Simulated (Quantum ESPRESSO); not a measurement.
Output of a Quantum ESPRESSO run (abridged):

```
     Message from routine setup:
     using ibrav=0 with symmetry is DISCOURAGED, use correct ibrav instead
     G-vector sticks info
     --------------------
     sticks:   dense  smooth     PW     G-vecs:    dense   smooth      PW
     Sum        1011     505    165                43897    15545    3003

     bravais-lattice index     =            0
     lattice parameter (alat)  =       6.6107  a.u.
     unit-cell volume          =     325.0632 (a.u.)^3
     number of atoms/cell      =            4
     number of atomic types    =            3
     number of electrons       =        50.00
     number of Kohn-Sham states=           30
     kinetic-energy cutoff     =      50.0000  Ry
     charge density cutoff     =     400.0000  Ry
     scf convergence threshold =      1.0E-10
     mixing beta               =       0.5000
     number of iterations used =            8  plain     mixing
     Exchange-correlation= SLA  PZ   NOGX NOGC
                           (   1   1   0   0   0   0   0)

     crystal axes: (cart. coord. in units of alat)
               a(1) = (   0.918404  -0.395644   0.000000 )
               a(2) = (   0.918404   0.395644   0.000000 )
               a(3) = (  -0.663493   0.000000   1.548328 )

     reciprocal axes: (cart. coord. in units 2 pi/alat)
               b(1) = (  0.544423 -1.263764  0.233297 )
               b(2) = (  0.544423  1.263764  0.233297 )
               b(3) = ( -0.000000  0.000000  0.645858 )

     ./cu_lda_v1.2.uspp.F.UPF
     Pseudo is Ultrasoft + core correction, Zval = 19.0
     Using radial grid of  867 points,  6 beta functions with:
     Q(r) pseudized with  8 coefficients,  rinner =    1.150   1.150   1.150
                                                       1.150   1.150

     ./ag_lda_v1.4.uspp.F.UPF
     Pseudo is Ultrasoft + core correction, Zval = 19.0
     Using radial grid of  887 points,  6 beta functions with:
   [... lines left out ...]
         2        Ag     tau(   2) = (   0.0000000   0.0000000   0.0000000  )
         3        O      tau(   3) = (   1.4197545   0.0000000   0.4393692  )
         4        O      tau(   4) = (  -0.2464390   0.0000000   1.1089593  )

   Crystallographic axes

     site n.     atom                  positions (cryst. coord.)
         1        Cu     tau(   1) = (  0.5000000  0.5000000  0.5000000  )
         2        Ag     tau(   2) = (  0.0000000  0.0000000  0.0000000  )
         3        O      tau(   3) = (  0.8754500  0.8754500  0.2837700  )
         4        O      tau(   4) = (  0.1245500  0.1245500  0.7162300  )

     number of k points=   141  Fermi-Dirac smearing, width (Ry)=  0.0073
                       cart. coord. in units 2pi/alat
        k(    1) = (   0.0000000   0.0000000   0.0000000), wk =   0.0040000
        k(    2) = (   0.0000000   0.0000000   0.1291716), wk =   0.0080000
        k(    3) = (   0.0000000   0.0000000   0.2583431), wk =   0.0080000
   [... 138 lines left out ...]

     Dense  grid:    43897 G-vectors     FFT dimensions: (  45,  45,  72)

     Smooth grid:    15545 G-vectors     FFT dimensions: (  30,  30,  54)

     Initial potential from superposition of free atoms

     starting charge      48.5000, renormalised to      50.0000
     Self-consistent Calculation

     iteration #  1     ecut=    50.00 Ry     beta= 0.50
     Davidson diagonalization with overlap

---- Real-time Memory Report at c_bands before calling an iterative solver
           195 MiB given to the printing process from OS
           164 MiB allocation reported by mallinfo(arena+hblkhd)
------------------
     ethr =  1.00E-02,  avg # of iterations =  2.1

     total energy              =    -756.84613072 Ry
     estimated scf accuracy    <      11.40461175 Ry

     iteration #  2     ecut=    50.00 Ry     beta= 0.50
     Davidson diagonalization with overlap

---- Real-time Memory Report at c_bands before calling an iterative solver
           323 MiB given to the printing process from OS
           177 MiB allocation reported by mallinfo(arena+hblkhd)
------------------
     ethr =  1.00E-02,  avg # of iterations =  3.6

     total energy              =    -753.79191396 Ry
     estimated scf accuracy    <      85.17106778 Ry

     iteration #  3     ecut=    50.00 Ry     beta= 0.50
   [... lines left out ...]
------------------
     ethr =  1.00E-02,  avg # of iterations =  3.7

     total energy              =    -762.98678335 Ry
     estimated scf accuracy    <       8.92833116 Ry

   [... 11 blocks of this kind left out ...]

     iteration # 15     ecut=    50.00 Ry     beta= 0.50
     Davidson diagonalization with overlap

---- Real-time Memory Report at c_bands before calling an iterative solver
           327 MiB given to the printing process from OS
           181 MiB allocation reported by mallinfo(arena+hblkhd)
------------------
     ethr =  2.86E-12,  avg # of iterations =  2.2

     total energy              =    -763.64437634 Ry
     estimated scf accuracy    <          8.2E-10 Ry

     iteration # 16     ecut=    50.00 Ry     beta= 0.50
     Davidson diagonalization with overlap

---- Real-time Memory Report at c_bands before calling an iterative solver
           327 MiB given to the printing process from OS
           181 MiB allocation reported by mallinfo(arena+hblkhd)
------------------
     ethr =  1.65E-12,  avg # of iterations =  1.0
     End of self-consistent calculation

          k = 0.0000 0.0000 0.0000 (  1939 PWs)   bands (ev):

  -101.5861 -79.6858 -59.6820 -59.6233 -58.8945 -43.3248 -43.2253 -43.1184
    -8.2261  -6.7827   3.2188   4.8023   5.5156   6.5106   7.0939   7.5809
     7.6255   7.9567   8.1263   8.2894   8.3273   8.5738   8.6429   9.0763
    10.7198  12.3060  12.5329  16.4776  18.5067  23.2132

     occupation numbers
     1.0000   1.0000   1.0000   1.0000   1.0000   1.0000   1.0000   1.0000
     1.0000   1.0000   1.0000   1.0000   1.0000   1.0000   1.0000   1.0000
     1.0000   1.0000   1.0000   1.0000   1.0000   1.0000   1.0000   1.0000
     0.9475   0.0000   0.0000   0.0000   0.0000   0.0000

          k = 0.0000 0.0000 0.1292 (  1939 PWs)   bands (ev):

  -101.5861 -79.6858 -59.6820 -59.6233 -58.8945 -43.3248 -43.2253 -43.1184
    -8.1675  -6.8708   3.4984   4.8295   5.5665   6.4899   6.8345   7.1092
     7.6212   7.7705   7.9837   8.3172   8.5642   8.8381   8.8585   8.9479
    10.6869  12.2468  12.9137  16.0093  19.2097  23.3817

     occupation numbers
     1.0000   1.0000   1.0000   1.0000   1.0000   1.0000   1.0000   1.0000
     1.0000   1.0000   1.0000   1.0000   1.0000   1.0000   1.0000   1.0000
     1.0000   1.0000   1.0000   1.0000   1.0000   1.0000   1.0000   1.0000
     0.9617   0.0000   0.0000   0.0000   0.0000   0.0000

   [... 139 blocks of this kind left out ...]

     the Fermi energy is    11.0092 ev

!    total energy              =    -763.64437634 Ry
     estimated scf accuracy    <          8.9E-12 Ry
     smearing contrib. (-TS)   =      -0.00327642 Ry
     internal energy E=F+TS    =    -763.64109992 Ry

     The total energy is F=E-TS. E is the sum of the following terms:
     one-electron contribution =    -492.50684303 Ry
     hartree contribution      =     269.57925720 Ry
     xc contribution           =     -80.96192856 Ry
     ewald contribution        =    -459.75158554 Ry

     convergence has been achieved in  16 iterations

     Forces acting on atoms (cartesian axes, Ry/au):

     atom    1 type  1   force =     0.00000000    0.00000000    0.00000000
     atom    2 type  2   force =     0.00000000    0.00000000    0.00000000
     atom    3 type  3   force =     0.00253798    0.00000000   -0.01259816
     atom    4 type  3   force =    -0.00253798    0.00000000    0.01259816

     Total force =     0.018174     Total SCF correction =     0.000005

          total   stress  (Ry/bohr**3)                   (kbar)     P=      -34.66
  -0.00030541   0.00000000   0.00009724          -44.93        0.00       14.30
   0.00000000  -0.00017275   0.00000000            0.00      -25.41        0.00
   0.00009724   0.00000000  -0.00022869           14.30        0.00      -33.64

   JOB DONE.
```

Problem. What input produced this log?

Solution. Other spellings and defaults could give the same log, and not every line can be read from it. The input that was run (DFT, LDA (PZ), plane waves, GBRV 1.5 ultrasoft (LDA) pseudopotentials):

```fortran
&control
   calculation = 'scf',
   prefix = 'CuAgO2',
   outdir = './work',
   pseudo_dir = './',
   verbosity = 'high',
   tprnfor = .true.,
   tstress = .true.,
/
&system
   ibrav = 0,
   nat = 4,
   ntyp = 3,
   ecutwfc = 50,
   ecutrho = 400,
   occupations = 'smearing',
   smearing = 'fd',
   degauss = 0.0073499,
/
&electrons
   conv_thr = 1e-10,
   mixing_beta = 0.5,
/
ATOMIC_SPECIES
Cu    63.5460  cu_lda_v1.2.uspp.F.UPF
Ag   107.8682  ag_lda_v1.4.uspp.F.UPF
O     15.9990  o_lda_v1.2.uspp.F.UPF
CELL_PARAMETERS angstrom
   3.2127770000    -1.3840470000     0.0000000000
   3.2127770000     1.3840470000     0.0000000000
  -2.3210420000     0.0000000000     5.4163890000
ATOMIC_POSITIONS crystal
Cu    0.5000000000    0.5000000000    0.5000000000
Ag    0.0000000000    0.0000000000    0.0000000000
O     0.8754500000    0.8754500000    0.2837700000
O     0.1245500000    0.1245500000    0.7162300000
K_POINTS automatic
10 10 5  0 0 0
```

The starting cell comes from a database of computed structures (which also holds hypothetical and non-ambient phases and stackings), without a prior relaxation at this level. Its lattice was rescaled by a random factor within 2.5 % of one. Spin polarisation is off, so a magnetic state, if there is one, cannot be reached. With a pressure of about -3 GPa the cell is away from its equilibrium volume at this level. The run gives no clean gap (levels at the Fermi energy touch, overlap or are partly filled at this smearing), which alone does not show that the compound is a metal.
